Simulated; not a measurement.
System: WBr6 (R-3, No. 148; cell taken from a computed entry). Method: PBEsol (PAW).

Numerical settings: plane-wave cutoff 500 eV, 8×8×8 k mesh, gaussian smearing 0.02 eV, no spin polarisation, scalar-relativistic PAW data made under PBE.

Cell (relaxed at this level):

```cif
data_Br18W3
_chemical_formula_sum 'W3 Br18'
_space_group_name_H-M_alt 'R-3 :H'
_space_group_IT_number 148
_space_group_name_Hall '-R 3'
_cell_length_a 6.41182
_cell_length_b 6.41182
_cell_length_c 17.31031
_cell_angle_alpha 90.000
_cell_angle_beta 90.000
_cell_angle_gamma 120.000
loop_
_atom_site_label
_atom_site_type_symbol
_atom_site_symmetry_multiplicity
_atom_site_Wyckoff_symbol
_atom_site_fract_x
_atom_site_fract_y
_atom_site_fract_z
_atom_site_occupancy
W1 W 3 a 0.00000 0.00000 0.00000 1
Br1 Br 18 f 0.00405 0.31454 0.08162 1
```
(The calculation used a cell of 7 atoms; values per cell refer to that cell.)

**Question.** What does this level give for the band gap?

**Answer.** 
band gap: 0.73 eV (on the SCF k mesh)

Note: the cell comes from a level without a dispersion term, which matters for the spacing of layers, chains or molecules; the relaxation could not lower the start's symmetry, so the cell can be a saddle point above a distorted one; the cell has widely spaced layers and the level no dispersion term, so their spacing and the moduli can rest on weak binding.

Spin–orbit coupling is not included.

Computed values are for the static lattice.

Computing time: very roughly 7 core-minutes.

The program is a quantum-chemistry and plane-wave code.
